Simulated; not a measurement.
Cell of Ag-slab on CeO2(111)-slab (a run towards one local minimum of the spacing) (layers strained to one cell), atoms relaxed in a fixed cell:

```xyz
64
Lattice="7.4878 0.0000 0.0000 -3.7439 6.4846 0.0000 0.0000 0.0000 35.1560" Properties=species:S:1:pos:R:3 pbc="T T T"
O      0.0000     0.0000     8.7260
O     -1.8717     3.2425     8.7246
O      3.7439    -0.0003     8.7246
O      1.8717     3.2425     8.7246
Ce     0.0000     2.1617     9.5509
Ce    -1.8718     5.4038     9.5509
Ce     3.7439     2.1615     9.5492
Ce     1.8718     5.4038     9.5509
O      1.8729     1.0814    10.3849
O      0.0000     4.3231    10.3860
O      5.6149     1.0813    10.3849
O      3.7440     4.3220    10.3849
O     -0.0004     2.1607    11.9598
O     -1.8725     5.4046    11.9598
O      3.7439     2.1615    11.9619
O      1.8729     5.4040    11.9598
Ce     1.8731     1.0804    12.7722
Ce     0.0000     4.3231    12.7742
Ce     5.6156     1.0820    12.7722
Ce     3.7430     4.3223    12.7722
O      0.0000     0.0000    13.6283
O     -1.8700     3.2466    13.6289
O      3.7466    -0.0038    13.6289
O      1.8673     3.2419    13.6289
O      1.8825     1.0799    15.2136
O      0.0000     4.3231    15.2317
O      5.6113     1.0904    15.2136
O      3.7379     4.3144    15.2136
Ce     0.0000     0.0000    15.9795
Ce    -1.8774     3.2439    15.9916
Ce     3.7480     0.0040    15.9916
Ce     1.8734     3.2368    15.9916
O      0.0156     2.1456    16.9079
O     -1.8935     5.3983    16.9079
O      3.7439     2.1615    16.9365
O      1.8779     5.4253    16.9079
Ag     0.5156     1.5651    19.1731
Ag     0.0000     4.3231    19.2609
Ag     3.2058     0.6374    19.2927
Ag     2.6930     3.3897    19.2927
Ag     2.1307     6.1486    19.1731
Ag     5.3330     2.4576    19.2927
Ag    -2.6463     5.2556    19.1731
Ag     1.0679     3.0820    21.6151
Ag     0.5408     5.8685    21.6151
Ag     3.7439     2.1615    21.6699
Ag     3.2251     4.9480    21.5924
Ag     6.4164     1.2176    21.5924
Ag    -1.6088     4.0188    21.6151
Ag     1.5902     0.3190    21.5924
Ag     2.1394     1.8528    24.0018
Ag     1.6045     4.6319    23.9776
Ag     4.8136     0.9264    24.0018
Ag     4.2788     3.7055    24.0018
Ag     7.4878     0.0000    23.9839
Ag    -0.5348     2.7791    23.9776
Ag    -1.0697     5.5583    23.9776
Ag     0.5348     1.5440    26.4024
Ag     0.0000     4.3231    26.3853
Ag     3.2091     0.6176    26.4056
Ag     2.6742     3.3967    26.4056
Ag     2.1394     6.1759    26.4024
Ag     5.3484     2.4703    26.4056
Ag    -2.6742     5.2495    26.4024
```

The numbers are results of PBE+D3(BJ) (plane waves to 420 eV, PAW), not measurements. Spin–orbit coupling is left out; the runs are not spin-polarised; cerium has no Hubbard term. Its k-point mesh 5×5×1, Fermi–Dirac width 0.05 eV. A dipole correction is on.

Problem. Give the plane-averaged electrostatic potential energy of an electron along the normal (the smooth PAW potential), about its mean over the cell, from 5 Å under the lowest atom to 5 Å over the highest.

Solution. 
| z (Å) | V (eV) |
|---|---|
| 3.809 | 6.38 |
| 4.248 | 6.38 |
| 4.687 | 6.38 |
| 5.273 | 6.38 |
| 5.713 | 6.38 |
| 6.152 | 6.37 |
| 6.592 | 6.35 |
| 7.031 | 6.29 |
| 7.471 | 6.03 |
| 8.057 | 4.02 |
| 8.496 | -2.67 |
| 8.935 | -9.34 |
| 9.375 | -11.44 |
| 9.814 | -11.27 |
| 10.400 | -6.39 |
| 10.840 | 0.83 |
| 11.279 | 3.34 |
| 11.719 | -2.84 |
| 12.158 | -9.67 |
| 12.744 | -11.82 |
| 13.183 | -10.87 |
| 13.623 | -6.53 |
| 14.062 | 0.49 |
| 14.502 | 3.33 |
| 14.941 | -2.80 |
| 15.527 | -11.39 |
| 15.967 | -11.94 |
| 16.406 | -10.26 |
| 16.846 | -6.37 |
| 17.285 | -0.09 |
| 17.871 | 4.04 |
| 18.310 | 1.05 |
| 18.750 | -6.91 |
| 19.189 | -11.56 |
| 19.629 | -8.37 |
| 20.215 | 1.38 |
| 20.654 | 1.13 |
| 21.094 | -6.40 |
| 21.533 | -11.62 |
| 21.973 | -9.01 |
| 22.412 | -1.15 |
| 22.998 | 1.51 |
| 23.437 | -5.75 |
| 23.877 | -11.46 |
| 24.316 | -9.48 |
| 24.756 | -1.71 |
| 25.342 | 2.21 |
| 25.781 | -4.23 |
| 26.221 | -10.78 |
| 26.660 | -10.05 |
| 27.099 | -2.61 |
| 27.685 | 4.55 |
| 28.125 | 5.74 |
| 28.564 | 6.12 |
| 29.004 | 6.25 |
| 29.443 | 6.29 |
| 29.883 | 6.31 |
| 30.469 | 6.31 |
| 30.908 | 6.31 |
| 31.347 | 6.31 |
